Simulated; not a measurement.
## Effective masses and thermopower of GaP under load (space group I-4m2)

Consider the following.

```xyz
2
Lattice="0.0000 2.7773 2.6666 2.7773 0.0000 2.6666 2.7773 2.7773 0.0000" Properties=species:S:1:pos:R:3 pbc="T T T"
Ga     0.0000     0.0000     0.0000
P      1.3886     1.3886     1.3333
```

Method: PBE with spin-orbit coupling, rigid bands (plane waves, PAW). Condition of this run: biaxial stress in (001) of -2.8 GPa (compression positive) (the target of the relaxation). How the cell was made: cell and atoms relaxed with PBEsol, then loaded as said.

```yaml
band_gap: 1.24 eV
electron conductivity mass (300 K, dilute): 0.25 (x), 0.25 (y), 0.96 (z) mₑ
hole conductivity mass (300 K, dilute): 0.44 (x), 0.44 (y), 0.23 (z) mₑ
effective density of states N_c (300 K): 1.2e19 cm⁻³
effective density of states N_v (300 K): 4.9e18 cm⁻³
density_of_states_mass_electrons: 0.60 mₑ
density_of_states_mass_holes: 0.33 mₑ
Seebeck coefficient, n-type 1e19 cm⁻³, 300 K: -233 μV/K
Seebeck coefficient, p-type 1e19 cm⁻³, 300 K: 212 μV/K
```

Rigid bands; masses and Seebeck coefficients take one relaxation time τ for all states and one kind of carrier; polarons and phonon drag are left out. Geometry: cell and atoms relaxed with PBEsol.
